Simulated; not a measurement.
A periodic model of molten In9Ga9Zn9O38Sn: The frame is taken from the liquid, at a set temperature of 2300 K (mean kinetic temperature of the stretch 2092 K), run with the CHGNet potential and a short-range wall. O atoms were pushed apart under 1.9 Å during the dynamics, to hinder bonds among them. The volume is set by the preparation, not predicted. It is a model cell: composition and starting density were chosen by hand, and all elements were melted together. Levels lie close to the Fermi energy in this frame, and no moments were tried. The stretch lasted under a few ps.

```
Ga9In9SnZn9O38
1.0
    9.42045     0.00000     0.00000
    0.00000     9.42045     0.00000
    0.00000     0.00000     9.42045
In Ga Zn O Sn
9 9 9 38 1
Direct
  0.40426   0.90172   0.60851
  0.04731   0.77648   0.48439
  0.91993   0.36626   0.96972
  0.52482   0.38516   0.12740
  0.93764   0.04989   0.86974
  0.81166   0.22103   0.22916
  0.19044   0.37182   0.34576
  0.27997   0.56120   0.62105
  0.47957   0.09326   0.35433
  0.95699   0.43397   0.56042
  0.35411   0.75760   0.31242
  0.74783   0.82478   0.38445
  0.01880   0.72934   0.89649
  0.87814   0.95096   0.13805
  0.23364   0.23261   0.67647
  0.61707   0.48322   0.72621
  0.20199   0.61237   0.06287
  0.72605   0.88804   0.71140
  0.57193   0.19601   0.80990
  0.15587   0.08247   0.19515
  0.41769   0.71357   0.89645
  0.67573   0.62727   0.08723
  0.65960   0.19737   0.56129
  0.99508   0.09570   0.50291
  0.94620   0.56493   0.24075
  0.54601   0.99954   0.02891
  0.31339   0.24209   0.94359
  0.59012   0.41712   0.90399
  0.85783   0.42790   0.74000
  0.37546   0.14517   0.53753
  0.29958   0.95955   0.33001
  0.40324   0.69503   0.11599
  0.69977   0.07983   0.72117
  0.85736   0.90387   0.51690
  0.73296   0.01109   0.24672
  0.99451   0.57516   0.00363
  0.59642   0.97770   0.49670
  0.82946   0.75149   0.22190
  0.32694   0.35719   0.77656
  0.12738   0.35857   0.56964
  0.63657   0.82728   0.97857
  0.33406   0.21581   0.25181
  0.02634   0.23479   0.24452
  0.02919   0.86554   0.05795
  0.01921   0.98303   0.33587
  0.47484   0.91717   0.80992
  0.57489   0.30582   0.31057
  0.87550   0.85411   0.82119
  0.81519   0.17861   0.02003
  0.23350   0.69628   0.87688
  0.70765   0.64003   0.59718
  0.83164   0.51937   0.40875
  0.28820   0.43990   0.04594
  0.28867   0.75015   0.51565
  0.82215   0.26756   0.47891
  0.50315   0.18690   0.99920
  0.37351   0.48109   0.44972
  0.10222   0.04955   0.66916
  0.15799   0.59688   0.26277
  0.56949   0.70414   0.36397
  0.05751   0.61033   0.63338
  0.48656   0.62203   0.73659
  0.75734   0.42838   0.13688
  0.11194   0.20412   0.94039
  0.58352   0.35850   0.59896
  0.61945   0.52104   0.46151
```

Calculation: PBE, scalar-relativistic without spin-orbit coupling (plane waves to 420 eV, PAW). Sampling: the zone centre alone; Fermi-Dirac width 0.1 eV; no spin polarisation. One k-point is coarse where levels lie close to the Fermi energy, as here: forces can move by some tenths of an eV/Å on a denser mesh.

Task: What static pressure (without the ions' kinetic part) does the frame have on this sampling and cutoff?

Result: 6.26 GPa

Task: Give the DFT forces beside those of the CHGNet potential, and the mean absolute difference of the components.

Result: 
| atom | Fx | Fy | Fz | Fx CHGNet | Fy CHGNet | Fz CHGNet |
|---|---|---|---|---|---|---|
| In1 | 0.47 | 2.63 | 0.27 | 0.45 | 2.77 | 0.34 |
| In2 | 0.25 | 1.17 | -0.29 | 0.14 | 1.06 | -0.32 |
| In3 | 0.53 | 0.84 | -2.55 | 0.39 | 0.61 | -2.63 |
| In4 | -2.60 | 0.41 | -2.90 | -2.66 | 0.63 | -2.87 |
| In5 | 2.94 | 2.85 | -0.92 | 2.71 | 2.30 | -0.78 |
| In6 | -1.73 | 1.87 | 4.61 | -1.66 | 1.78 | 4.34 |
| In7 | 2.26 | -0.53 | -1.46 | 2.39 | -0.47 | -1.42 |
| In8 | 0.36 | -1.39 | 3.38 | 0.69 | -1.47 | 3.37 |
| In9 | -0.43 | 0.73 | -1.30 | -0.35 | 0.53 | -1.13 |
| Ga10 | -4.91 | 0.93 | 1.71 | -4.94 | 1.22 | 1.50 |
| Ga11 | 1.03 | -0.04 | -1.01 | 1.01 | 0.15 | -1.20 |
| Ga12 | -3.26 | 0.50 | -0.76 | -2.83 | 0.19 | -0.60 |
| Ga13 | 0.42 | 1.74 | -1.58 | 0.65 | 1.94 | -1.50 |
| Ga14 | 0.33 | -3.08 | 1.81 | 0.38 | -2.94 | 1.79 |
| Ga15 | -0.41 | -3.80 | -2.13 | 0.29 | -3.30 | -1.88 |
| Ga16 | 2.91 | 2.33 | 5.08 | 2.76 | 2.44 | 4.63 |
| Ga17 | 1.99 | -0.96 | 0.50 | 2.37 | -1.02 | 0.23 |
| Ga18 | -2.19 | -1.25 | -2.08 | -2.27 | -1.11 | -1.58 |
| Zn19 | -0.50 | 1.25 | 1.18 | -0.34 | 1.52 | 0.95 |
| Zn20 | 1.11 | -0.42 | 0.86 | 1.15 | -0.51 | 0.97 |
| Zn21 | 3.76 | 1.83 | 1.30 | 4.06 | 1.72 | 1.22 |
| Zn22 | 0.20 | 2.15 | -0.05 | 0.13 | 1.98 | -0.14 |
| Zn23 | 1.42 | -3.89 | -1.48 | 1.10 | -4.06 | -1.30 |
| Zn24 | -1.14 | 0.53 | -0.22 | -1.27 | 0.31 | -0.43 |
| Zn25 | -0.94 | 0.84 | -0.27 | -1.06 | 0.70 | 0.07 |
| Zn26 | 0.56 | -1.88 | -0.43 | 0.44 | -1.82 | -0.44 |
| Zn27 | -1.24 | 0.95 | 1.61 | -0.99 | 1.39 | 1.45 |
| O28 | 0.71 | -0.24 | 0.87 | 0.89 | -0.52 | 0.99 |
| O29 | -0.19 | -0.64 | 1.05 | -0.46 | -0.80 | 1.27 |
| O30 | -1.58 | -0.11 | 3.28 | -1.53 | 0.03 | 3.52 |
| O31 | 0.87 | -2.64 | -1.29 | 0.84 | -3.09 | -1.35 |
| O32 | -0.92 | 0.19 | 1.15 | -1.00 | 0.46 | 1.58 |
| O33 | 2.12 | 0.10 | 1.49 | 2.09 | -0.04 | 1.40 |
| O34 | 0.24 | -0.97 | 2.74 | -0.12 | -0.82 | 2.92 |
| O35 | -1.38 | 0.12 | 0.02 | -1.32 | 0.05 | -0.15 |
| O36 | 0.08 | -1.06 | 1.24 | 0.33 | -0.74 | 1.35 |
| O37 | 0.21 | -1.40 | -0.05 | 0.37 | -1.22 | -0.28 |
| O38 | 0.17 | -0.64 | -0.44 | -0.09 | -0.62 | -0.50 |
| O39 | 0.78 | 0.78 | -0.31 | 0.29 | 0.42 | -0.76 |
| O40 | 1.13 | -1.00 | -1.68 | 1.10 | -1.14 | -1.45 |
| O41 | 0.75 | -1.07 | 1.19 | 0.72 | -1.40 | 1.23 |
| O42 | -2.43 | 0.95 | -1.73 | -2.66 | 1.08 | -1.87 |
| O43 | 1.11 | 2.06 | 0.15 | 1.07 | 2.17 | 0.02 |
| O44 | 0.94 | 0.88 | -1.64 | 0.88 | 0.84 | -1.88 |
| O45 | 0.40 | -1.22 | -1.17 | 0.26 | -1.34 | -1.28 |
| O46 | -0.27 | 0.31 | -0.42 | -0.44 | 0.26 | -0.36 |
| O47 | 2.13 | -0.52 | 1.92 | 2.43 | -0.39 | 2.03 |
| O48 | 1.40 | -2.18 | 0.22 | 1.91 | -2.06 | 0.18 |
| O49 | 0.26 | -2.06 | -2.13 | 0.22 | -1.77 | -1.99 |
| O50 | -5.32 | 0.03 | -0.19 | -5.97 | 0.10 | -0.06 |
| O51 | 1.01 | 2.29 | 3.20 | 0.61 | 2.21 | 3.27 |
| O52 | 2.17 | 0.16 | -0.12 | 2.35 | -0.12 | -0.73 |
| O53 | 1.13 | -1.57 | 0.89 | 0.99 | -1.67 | 0.96 |
| O54 | -1.06 | 1.03 | -1.43 | -0.79 | 0.78 | -1.72 |
| O55 | 3.22 | -1.43 | -1.02 | 3.40 | -1.47 | -0.96 |
| O56 | -0.84 | -0.88 | 0.86 | -0.51 | -1.19 | 0.86 |
| O57 | 0.84 | -0.11 | -1.59 | 0.73 | 0.16 | -1.43 |
| O58 | 0.06 | 1.20 | 0.73 | 0.06 | 1.33 | 0.97 |
| O59 | -0.93 | 0.36 | 0.72 | -0.95 | 0.44 | 0.51 |
| O60 | -0.50 | 1.01 | -0.95 | -1.01 | 1.17 | -1.16 |
| O61 | -0.37 | 0.96 | -0.52 | -0.28 | 1.18 | -0.50 |
| O62 | -1.91 | 0.73 | -1.35 | -2.02 | 0.70 | -1.66 |
| O63 | 1.08 | 1.64 | -0.54 | 1.01 | 1.89 | -0.76 |
| O64 | -1.54 | -0.59 | -0.17 | -2.08 | -0.79 | 0.12 |
| O65 | -2.29 | 1.23 | -0.75 | -1.90 | 1.50 | -0.75 |
| Sn66 | -2.44 | -2.03 | -5.12 | -2.18 | -2.10 | -4.21 |
(forces in eV/Å)
Mean absolute difference 0.185 eV/Å against an r.m.s. DFT component of 1.66 eV/Å.
